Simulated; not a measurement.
Defect: O vacancy in Nb2O5 (C2/c), charge state +2. These are PBE, PAW (plane waves to 420 eV) values and carry that method's errors.

Cell of 112 host sites held at the relaxed PBE lattice; the Γ point alone; Fermi-Dirac width 0.01 eV, spin-restricted; finite-size errors left in. Static, classical nuclei. The charge state is imposed; whether it is stable for some Fermi level was not computed. Forms of the defect that were not tried may lie lower. The start lies 0.56 eV above the lowest site run (PBE).

Image 4 of the converged band (a nearby O atom hops onto the vacant site), -0.058 eV above the start, with the true forces in eV/Å:

```xyz
111
Lattice="12.880 0.000 0.079 0.000 9.891 0.000 -2.743 0.000 10.947" Properties=species:S:1:pos:R:3:forces:R:3 pbc="T T T"
Nb     4.457     3.597     1.351   -0.0507    0.0457   -0.0002
Nb     2.920     3.693     6.811   -0.0055   -0.0046    0.0010
Nb     4.254     8.640     1.353   -0.0096    0.0106   -0.0050
Nb     2.927     8.627     6.830   -0.0252    0.0164    0.0025
Nb     0.705     3.641     4.206   -0.0099   -0.0157    0.0222
Nb    -0.655     3.821     9.550    0.0045    0.0141    0.0560
Nb     0.765     8.749     4.119    0.0129   -0.0227   -0.0151
Nb    -0.467     8.805     9.537    0.0013    0.0428   -0.0137
Nb     1.485     1.247     1.388    0.0092    0.0065   -0.0099
Nb     0.061     1.194     6.869   -0.0081   -0.0048    0.0145
Nb     1.362     6.110     1.780    0.0627   -0.1193    0.0353
Nb     0.095     6.172     6.822   -0.0007   -0.0002    0.0149
Nb     3.613     1.285     4.106   -0.0152    0.0176   -0.0016
Nb     2.277     1.353     9.548    0.0090    0.0138   -0.0028
Nb     3.685     6.258     4.087    0.0048    0.0088    0.0012
Nb     2.189     6.182     9.543    0.0155    0.0049   -0.0040
O      1.081     4.631     6.137   -0.0002   -0.0040    0.0026
O      2.399     9.535     0.661   -0.0032   -0.0003   -0.0079
O      1.070     9.589     6.156    0.0058    0.0066    0.0025
O      2.584     2.798     4.798    0.0019   -0.0013    0.0009
O      1.238     2.862    10.299   -0.0004    0.0123   -0.0014
O      2.606     7.748     4.757    0.0016    0.0079   -0.0113
O      1.070     7.708    10.284   -0.0581   -0.0249    0.0079
O      3.313     2.175     2.037   -0.0166    0.0122   -0.0105
O      1.891     2.174     7.524    0.0197    0.0092    0.0032
O      3.237     7.155     2.105   -0.0123   -0.0032   -0.0271
O      1.905     7.111     7.521    0.0011    0.0165   -0.0055
O      1.775     0.376     3.434   -0.0097   -0.0160    0.0039
O      0.375     0.425     8.849    0.0099    0.0145   -0.0011
O      1.741     5.251     3.419   -0.0201    0.0137    0.0664
O      0.416     5.275     8.803   -0.0054    0.0363    0.0054
O     -1.042     4.394     4.118   -0.0162    0.0121   -0.0140
O     -2.467     4.402     9.466   -0.0161    0.0145   -0.0025
O     -1.031     9.368     4.112    0.0113   -0.0186   -0.0151
O     -2.346     9.177     9.698   -0.0012    0.0065   -0.0010
O     -0.308     0.605     1.335   -0.0173   -0.0113    0.0151
O     -1.720     0.537     6.874   -0.0018    0.0000    0.0057
O     -0.409     5.532     1.446    0.0314    0.0615   -0.0704
O     -1.707     5.522     6.813    0.0028    0.0086   -0.0006
O      0.016     2.204     5.348   -0.0297   -0.0087   -0.0063
O     -1.234     2.401    10.930   -0.0254   -0.0679   -0.0404
O      0.101     7.196     5.319    0.0070    0.0108    0.0039
O     -0.662     5.322    11.264    0.2004   -0.4966    0.1837
O      4.918     0.250     0.036   -0.0123   -0.0071   -0.0087
O      3.609     0.231     5.569    0.0034    0.0130   -0.0067
O      4.870     5.157     0.097    0.0650    0.0218   -0.0162
O      3.607     5.178     5.542    0.0113    0.0179    0.0004
O      4.248     4.750     2.752   -0.0145    0.0231    0.0124
O      2.915     4.716     8.312   -0.0047    0.0087   -0.0087
O      4.284     9.699     2.811   -0.0064   -0.0125   -0.0164
O      2.892     9.685     8.297    0.0042    0.0150    0.0076
O      0.766     2.725     2.657   -0.0006    0.0102   -0.0109
O     -0.640     2.756     8.099    0.0266   -0.0053   -0.0087
O      0.709     7.858     2.495    0.0287   -0.0529    0.0068
O     -0.592     7.684     8.127   -0.0054    0.0196   -0.0032
Nb    10.734     1.195     1.438    0.0066    0.0094    0.0029
Nb     9.322     1.188     6.923   -0.0097    0.0112   -0.0027
Nb    10.658     6.188     1.427   -0.0177    0.0179    0.0010
Nb     9.347     6.131     6.911    0.0104    0.0109    0.0010
Nb     7.218     1.265     4.210   -0.0054    0.0052   -0.0044
Nb     5.884     1.241     9.668    0.0065   -0.0023    0.0023
Nb     7.267     6.196     4.193    0.0011    0.0080   -0.0076
Nb     5.826     6.212     9.657   -0.0068    0.0066   -0.0041
Nb     8.004     3.684     1.466   -0.0221    0.0037   -0.0067
Nb     6.525     3.671     6.921   -0.0037    0.0113   -0.0046
Nb     7.875     8.635     1.466   -0.0182    0.0229   -0.0013
Nb     6.541     8.596     6.933   -0.0062    0.0090   -0.0111
Nb    10.027     3.709     4.194    0.0048   -0.0066   -0.0018
Nb     8.613     3.743     9.638    0.0262    0.0096    0.0098
Nb    10.022     8.695     4.180    0.0069    0.0239    0.0049
Nb     8.686     8.662     9.641   -0.0045   -0.0018    0.0000
O      8.935     2.135     0.776   -0.0108    0.0058    0.0035
O      7.529     2.125     6.262    0.0054   -0.0042   -0.0062
O      8.858     7.084     0.784    0.0109   -0.0019   -0.0011
O      7.538     7.070     6.260    0.0002    0.0020    0.0009
O      9.036     0.332     4.857   -0.0013    0.0094    0.0001
O      7.692     0.317    10.312   -0.0071    0.0109    0.0016
O      9.041     5.270     4.847   -0.0047    0.0067    0.0007
O      7.618     5.278    10.326   -0.0059    0.0101   -0.0047
O      9.712     4.601     2.117    0.0016    0.0048   -0.0098
O      8.335     4.601     7.565   -0.0058    0.0027   -0.0025
O      9.730     9.565     2.101   -0.0013    0.0008    0.0002
O      8.366     9.523     7.610   -0.0040    0.0040   -0.0012
O      8.237     2.791     3.544   -0.0109    0.0019   -0.0006
O      6.837     2.798     8.981   -0.0025    0.0077   -0.0063
O      8.209     7.756     3.512    0.0067    0.0068   -0.0085
O      6.831     7.732     9.000    0.0033    0.0106   -0.0083
O      5.413     1.937     4.171   -0.0029   -0.0056   -0.0083
O      4.062     1.943     9.650   -0.0016    0.0109    0.0085
O      5.447     6.892     4.174    0.0090    0.0160    0.0038
O      3.975     6.829     9.644   -0.0063    0.0242   -0.0172
O      6.163     2.939     1.505   -0.0223    0.0201   -0.0065
O      4.706     3.023     6.886   -0.0067    0.0053   -0.0022
O      6.056     7.994     1.389   -0.0100    0.0042   -0.0087
O      4.718     7.963     6.906   -0.0091    0.0116   -0.0110
O      6.517     4.687     5.435   -0.0032    0.0020   -0.0033
O      5.130     4.673    10.923   -0.0044    0.0073   -0.0021
O      6.532     9.635     5.460   -0.0008    0.0027    0.0039
O      5.150     9.652    10.924   -0.0012   -0.0050    0.0069
O     11.416     2.735     0.180   -0.0045    0.0008    0.0034
O     10.056     2.716     5.688   -0.0009    0.0062   -0.0038
O     11.399     7.639     0.189   -0.0104    0.0118   -0.0053
O     10.034     7.672     5.657   -0.0024    0.0039   -0.0015
O     10.745     2.217     2.926   -0.0073    0.0004   -0.0042
O      9.333     2.181     8.413   -0.0021    0.0026   -0.0081
O     10.690     7.180     2.926    0.0043   -0.0131   -0.0041
O      9.357     7.142     8.406    0.0026    0.0086    0.0064
O      7.203     0.241     2.721   -0.0034   -0.0005   -0.0007
O      5.846     0.234     8.184   -0.0023    0.0039   -0.0015
O      7.209     5.185     2.707    0.0001    0.0035   -0.0024
O      5.817     5.185     8.180   -0.0059    0.0056   -0.0066
```
